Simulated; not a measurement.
Levels about the gap of amorphous Si₂₄O₅₁La₂ (77 atoms in a cell of 1170 Å³, 2.51 g/cm³; zone centre alone, so wide bands show as single levels with stretches between that a denser mesh fills), at the geometry that PBE relaxed, where it gives 1.0 GPa on a denser mesh. Exact exchange is cut at the faces of this small cell, which leaves a finite-size error. The participation number counts the atoms over which a state spreads; weights are charges in smoothed Voronoi cells. The levels come from a single point, so bond lengths are those of that geometry. Method of the levels: HSE06, scalar-relativistic without spin-orbit coupling. Sampling: the zone centre alone; Fermi-Dirac width 0.02 eV; no spin polarisation. At PBE the levels at the filled edge of the gap are localised (band-tail or defect states), and the nearest spread-out levels lie 5.3 eV apart at the zone centre.

The cell was made by melting and quenching with the CHGNet potential and then relaxed with DFT. O atoms were pushed apart under 1.9 Å during the dynamics, to hinder bonds among them. The hot cell started wider than the set density and was brought back towards it in steps. It is the lowest in DFT energy of 2 quenches. It is a model cell: composition and starting density were chosen by hand, and all elements were melted together. No dispersion term was used. Its density started from a set value of 2.51 and ended at 2.51 g/cm³. Cooling (nominally 400 K/ps over its main leg) ran many orders faster than in experiment, which tends to leave more defects and strain. A cell of this size samples the disorder only roughly. The volume was held where the preparation left it, at a PBE pressure of 1.0 GPa. Stress components on the final sampling reach 2.6 GPa.

```csv
"E - E(highest filled), eV",filling,participation number,largest on,weight O,weight La,weight Si
-0.64,filled,6.4,"O, 2 neighbours",0.91,0.04,0.05
-0.57,filled,3.3,"O, 2 neighbours",0.94,0.02,0.04
-0.49,filled,3.2,"O, 2 neighbours",0.94,0.01,0.04
-0.33,filled,5.3,"O, 2 neighbours",0.94,0.03,0.04
-0.30,filled,6.1,"O, 2 neighbours",0.94,0.02,0.03
-0.07,filled,4.3,"O, 2 neighbours",0.92,0.05,0.03
0.00,filled,3.8,"O, 2 neighbours",0.95,0.03,0.02
5.70,empty,60.5,"O, 3 neighbours",0.73,0.04,0.24
6.88,empty,8.3,"La, 6 neighbours",0.50,0.35,0.15
7.08,empty,27.8,"La, 6 neighbours",0.61,0.19,0.20
7.34,empty,8.2,"La, 7 neighbours",0.47,0.38,0.15
7.39,empty,6.5,"La, 7 neighbours",0.46,0.40,0.14
7.45,empty,23.2,"La, 7 neighbours",0.58,0.22,0.20
7.49,empty,7.2,"La, 7 neighbours",0.40,0.46,0.15
```

Most localised among these is the filled level at -0.49 eV, on a O atom, which has 2 neighbours (Si 1.58 Å, La 2.22 Å).
